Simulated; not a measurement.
Start from W in the bcc (W type) structure (space group Im-3m, No. 229; a = 3.1543 Å).

Method: PBEsol (plane waves to 420 eV, PAW, no SOC).

One change was made to it. Results:

| quantity | base | after |
|---|---|---|
| shortest interatomic distance | 5.162 bohr | 3.759 bohr |
| density | 19.45 g/cm³ | 2.96 g/cm³ |

### Question
What was done to the base?
A. W → Cr
B. W → B
C. W → Bi

### Answer
B, W → B. For comparison, the shortest interatomic distance in the other runs: W → Bi gives 6.412 bohr; W → Cr gives 4.606 bohr.

Stability against distortions was not tested. As relaxed here, B is a hypothetical phase, not in the database extracts checked. For Bi in this form, whether it has been made was not checked. Seeded moments were not kept for W → Cr. The final runs are not spin-polarised. Real Cr is antiferromagnetic at low temperature and ambient pressure, an order that this cell doesn't hold. This is not the structure that Bi has at room temperature and ambient pressure.

The program is an electronic-structure code.
